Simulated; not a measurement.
Input:

End structure of the (115) surface of silicon, 2 pairs of surface atoms bonded, Cl on a paired Si at depth 1.1 Å, H on the other 5 dangling bonds (bottom of the slab: built like the top, H on every dangling bond, free):

```yaml
crystal:
  lattice:
    - [7.73575, 0.00000, 0.00000]
    - [1.93394, 10.04903, 0.00000]
    - [0.00000, 0.00000, 31.50000]
  atoms:
    - { symbol: Si, position: [0.09178, 0.00376, 0.30835] }
    - { symbol: Si, position: [0.40489, 0.00133, 0.30794] }
    - { symbol: Si, position: [0.43730, 0.21736, 0.32901] }
    - { symbol: Si, position: [0.95418, 0.22072, 0.32956] }
    - { symbol: Si, position: [0.18381, 0.63403, 0.34186] }
    - { symbol: Si, position: [0.49736, 0.63234, 0.34116] }
    - { symbol: Si, position: [0.52303, 0.85030, 0.36202] }
    - { symbol: Si, position: [0.05060, 0.85213, 0.36235] }
    - { symbol: Si, position: [0.18510, 0.26791, 0.37221] }
    - { symbol: Si, position: [0.68601, 0.25254, 0.36852] }
    - { symbol: Si, position: [0.62502, 0.47740, 0.39376] }
    - { symbol: Si, position: [0.13419, 0.48734, 0.39688] }
    - { symbol: Si, position: [0.27750, 0.89281, 0.40759] }
    - { symbol: Si, position: [0.77765, 0.88546, 0.40060] }
    - { symbol: Si, position: [0.72300, 0.10783, 0.42796] }
    - { symbol: Si, position: [0.22114, 0.11579, 0.42976] }
    - { symbol: Si, position: [0.37542, 0.51688, 0.43880] }
    - { symbol: Si, position: [0.86623, 0.52012, 0.43584] }
    - { symbol: Si, position: [0.81364, 0.74183, 0.46113] }
    - { symbol: Si, position: [0.31591, 0.73957, 0.46376] }
    - { symbol: Si, position: [0.46296, 0.14815, 0.47076] }
    - { symbol: Si, position: [0.96296, 0.14815, 0.47076] }
    - { symbol: Si, position: [0.90741, 0.37037, 0.49582] }
    - { symbol: Si, position: [0.40741, 0.37037, 0.49582] }
    - { symbol: Si, position: [0.55556, 0.77778, 0.50418] }
    - { symbol: Si, position: [0.05556, 0.77778, 0.50418] }
    - { symbol: Si, position: [0.00000, 0.00000, 0.52924] }
    - { symbol: Si, position: [0.50000, 0.00000, 0.52924] }
    - { symbol: Si, position: [0.64924, 0.40640, 0.53886] }
    - { symbol: Si, position: [0.14694, 0.40865, 0.53621] }
    - { symbol: Si, position: [0.08715, 0.63116, 0.56135] }
    - { symbol: Si, position: [0.59689, 0.62822, 0.56411] }
    - { symbol: Si, position: [0.74000, 0.04030, 0.57194] }
    - { symbol: Si, position: [0.24177, 0.03227, 0.57030] }
    - { symbol: Si, position: [0.18425, 0.25557, 0.59235] }
    - { symbol: Si, position: [0.68560, 0.26250, 0.59926] }
    - { symbol: Si, position: [0.83719, 0.67140, 0.60634] }
    - { symbol: Si, position: [0.32919, 0.66180, 0.60306] }
    - { symbol: Si, position: [0.27742, 0.88086, 0.62814] }
    - { symbol: Si, position: [0.77647, 0.89641, 0.63151] }
    - { symbol: Si, position: [0.93915, 0.29815, 0.63808] }
    - { symbol: Si, position: [0.41280, 0.29474, 0.63736] }
    - { symbol: Si, position: [0.27854, 0.51280, 0.65740] }
    - { symbol: Si, position: [0.96368, 0.51625, 0.65889] }
    - { symbol: Si, position: [0.02475, 0.93133, 0.67118] }
    - { symbol: Si, position: [0.50881, 0.92813, 0.67064] }
    - { symbol: Si, position: [0.37062, 0.14492, 0.69178] }
    - { symbol: Si, position: [0.05752, 0.14738, 0.69219] }
    - { symbol: H, position: [0.03144, 0.96570, 0.26552] }
    - { symbol: H, position: [0.48186, 0.96284, 0.26491] }
    - { symbol: H, position: [0.41348, 0.30983, 0.29141] }
    - { symbol: H, position: [0.93154, 0.31296, 0.29191] }
    - { symbol: H, position: [0.12372, 0.59541, 0.29906] }
    - { symbol: H, position: [0.56984, 0.59846, 0.29742] }
    - { symbol: Cl, position: [0.36527, 0.56230, 0.71749] }
    - { symbol: H, position: [0.89544, 0.55025, 0.70291] }
    - { symbol: H, position: [0.04762, 0.83907, 0.70876] }
    - { symbol: H, position: [0.53255, 0.83655, 0.70834] }
    - { symbol: H, position: [0.43176, 0.18356, 0.73439] }
    - { symbol: H, position: [0.98043, 0.18607, 0.73515] }
```

Set-up: 60 atoms, 15.2 Å thick at the start with caps and adatoms; mesh 4x3x1; 0.025 eV smearing; dipole correction on; 8 atoms held, the rest relaxed; no symmetry held; no spin, no spin-orbit, no U. In PBE it is, or lies within 0.01 eV a 1x1 cell of, the lowest of the 3 structures of its composition computed so far; subsurface sites and larger cells were not tried.

Q: Give the gap of the slab on its k-mesh at the level the program with PBE.

A: 1.19 eV

Q: Predict the highest filled level below the top vacuum level from PBE.

A: 5.20 eV
